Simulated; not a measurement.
**NaF: response to strain**

Base system: NaF in the rock salt structure (space group Fm-3m, No. 225; a = 4.701 Å). Axes: x, y, z lie along the cube axes.

Strains are applied to the cell and any free atomic positions relax.

All numbers come from PBE (plane waves to 420 eV, PAW, no spin-orbit coupling).

Notes on the quantities. energy relative to the base: free energy F.

| uniaxial strain ε_zz (%) | energy relative to the base (meV/atom) |
|---|---|
| -3 | 3.8 |
| -2.5 | 2.6 |
| -2 | 1.6 |
| -1.5 | 0.9 |
| -1 | 0.4 |
| -0.5 | ? |
| 0 | 0.0 |

### Question
Fit ΔE = Aε² + Bε³ (ε in %) to the rows shown and predict the withheld row.

### Answer
Least squares on the printed values gives A = 0.371 and B = -0.017 meV/atom (largest residual 0.0 meV/atom); this predicts 0.1 meV/atom, and the run gives 0.1 meV/atom, in agreement.

No phonon test of stability was made.

The program is an electronic-structure code.
